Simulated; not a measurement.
A computed series for MgB2: response to strain

Start from MgB₂ (space group P6/mmm, No. 191; a = 3.075 Å, c = 3.525 Å; relaxed with 0.1 eV smearing). Axes: x lies along a and z along c of the hexagonal cell.

Strains are applied to the cell and any free atomic positions relax; under biaxial strain the out-of-plane vector relaxes too.

Computed with PBE/PAW, no SOC.

Notes on the quantities. in-plane stress: mean in-plane stress (compression positive).

| variant | volume per atom | in-plane stress |
|---|---|---|
| base | 9.62 Å³ | – |
| biaxial strain −2.50 %, plane normal [001], relaxed out of plane | 9.20 Å³ | +13.3 GPa |
| biaxial strain −1.50 %, plane normal [001], relaxed out of plane | 9.37 Å³ | +7.6 GPa |
| biaxial strain −1.00 %, plane normal [001], relaxed out of plane | 9.45 Å³ | +5.0 GPa |
| biaxial strain +0.50 %, plane normal [001], relaxed out of plane | 9.71 Å³ | -2.3 GPa |
| biaxial strain +1.00 %, plane normal [001], relaxed out of plane | 9.79 Å³ | -4.5 GPa |
| biaxial strain +1.50 %, plane normal [001], relaxed out of plane | 9.87 Å³ | -6.7 GPa |
| biaxial strain +2.00 %, plane normal [001], relaxed out of plane | 9.96 Å³ | -8.7 GPa |
| biaxial strain +2.50 %, plane normal [001], relaxed out of plane | 10.04 Å³ | -10.6 GPa |
| biaxial strain +3.00 %, plane normal [001], relaxed out of plane | [?] | [?] |

### Question
Complete the table.

### Answer

- biaxial strain +3.00 %, plane normal [001], relaxed out of plane, volume per atom: 10.12 Å³
- biaxial strain +3.00 %, plane normal [001], relaxed out of plane, in-plane stress: -12.5 GPa

Whether these cells are dynamically stable was not tested. All final runs are without spin polarisation.
